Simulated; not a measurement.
Start of a relaxation of LiNbO3 (LiNbO3 type start, 40-atom cell) (held in this type by symmetry, stable or not):

```
CELL_PARAMETERS angstrom
      0.00000    -5.94440    -4.62100
     -5.14800     2.97220    -4.62100
      5.14800     2.97220    -4.62100
ATOMIC_POSITIONS crystal
  Li 0.78060 0.78060 0.28060
  Li 0.78060 0.28060 0.78060
  Li 0.28060 0.78060 0.78060
  Li 0.28060 0.28060 0.28060
  Li 0.28060 0.28060 0.78060
  Li 0.28060 0.78060 0.28060
  Li 0.78060 0.28060 0.28060
  Li 0.78060 0.78060 0.78060
  Nb 0.49900 0.49900 0.99900
  Nb 0.49900 0.99900 0.49900
  Nb 0.99900 0.49900 0.49900
  Nb 0.99900 0.99900 0.99900
  Nb 0.99900 0.99900 0.49900
  Nb 0.99900 0.49900 0.99900
  Nb 0.49900 0.99900 0.99900
  Nb 0.49900 0.49900 0.49900
  O  0.73401 0.03875 0.41475
  O  0.73401 0.53875 0.91475
  O  0.23400 0.03875 0.91475
  O  0.23400 0.53875 0.41475
  O  0.91475 0.73401 0.53875
  O  0.91475 0.23401 0.03875
  O  0.41475 0.73401 0.03875
  O  0.41475 0.23401 0.53875
  O  0.03875 0.91475 0.23400
  O  0.03875 0.41475 0.73400
  O  0.53875 0.91475 0.73400
  O  0.53875 0.41475 0.23400
  O  0.03875 0.23400 0.41475
  O  0.03875 0.73400 0.91475
  O  0.53875 0.23400 0.91475
  O  0.53875 0.73400 0.41475
  O  0.23400 0.91475 0.53875
  O  0.23401 0.41475 0.03875
  O  0.73401 0.91475 0.03875
  O  0.73401 0.41475 0.53875
  O  0.91475 0.03875 0.73401
  O  0.91475 0.53875 0.23401
  O  0.41475 0.03875 0.23401
  O  0.41475 0.53875 0.73401
```

The numbers are results of PBE (plane waves to 420 eV, PAW), not measurements. Scalar-relativistic, without spin–orbit coupling; the runs are not spin-polarised. Its k-point mesh 3×3×3, Fermi–Dirac width 0.01 eV.

Held fixed: nothing of the cell; free forces relaxed under 0.03 eV/Å.

### Question
What does it relax into, and how much energy is released?

### Answer
The energy falls by 0.160 eV, and the end has space group R3c, which the start had and the run cannot lower.

```
CELL_PARAMETERS angstrom
      0.00000    -5.99274    -4.67105
     -5.18986     2.99637    -4.67105
      5.18986     2.99637    -4.67105
ATOMIC_POSITIONS crystal
  Li 0.78049 0.78049 0.28049
  Li 0.78049 0.28049 0.78049
  Li 0.28049 0.78049 0.78049
  Li 0.28049 0.28049 0.28049
  Li 0.28049 0.28049 0.78049
  Li 0.28049 0.78049 0.28049
  Li 0.78049 0.28049 0.28049
  Li 0.78049 0.78049 0.78049
  Nb 0.49949 0.49949 0.99949
  Nb 0.49949 0.99949 0.49949
  Nb 0.99949 0.49949 0.49949
  Nb 0.99949 0.99949 0.99949
  Nb 0.99949 0.99949 0.49949
  Nb 0.99949 0.49949 0.99949
  Nb 0.49949 0.99949 0.99949
  Nb 0.49949 0.49949 0.49949
  O  0.73340 0.03873 0.41500
  O  0.73340 0.53873 0.91500
  O  0.23340 0.03873 0.91500
  O  0.23340 0.53873 0.41500
  O  0.91500 0.73340 0.53873
  O  0.91500 0.23340 0.03873
  O  0.41500 0.73340 0.03873
  O  0.41500 0.23340 0.53873
  O  0.03873 0.91500 0.23340
  O  0.03873 0.41500 0.73340
  O  0.53873 0.91500 0.73340
  O  0.53873 0.41500 0.23340
  O  0.03873 0.23340 0.41500
  O  0.03873 0.73340 0.91500
  O  0.53873 0.23340 0.91500
  O  0.53873 0.73340 0.41500
  O  0.23340 0.91500 0.53873
  O  0.23340 0.41500 0.03873
  O  0.73340 0.91500 0.03873
  O  0.73340 0.41500 0.53873
  O  0.91500 0.03873 0.73340
  O  0.91500 0.53873 0.23340
  O  0.41500 0.03873 0.23340
  O  0.41500 0.53873 0.73340
```
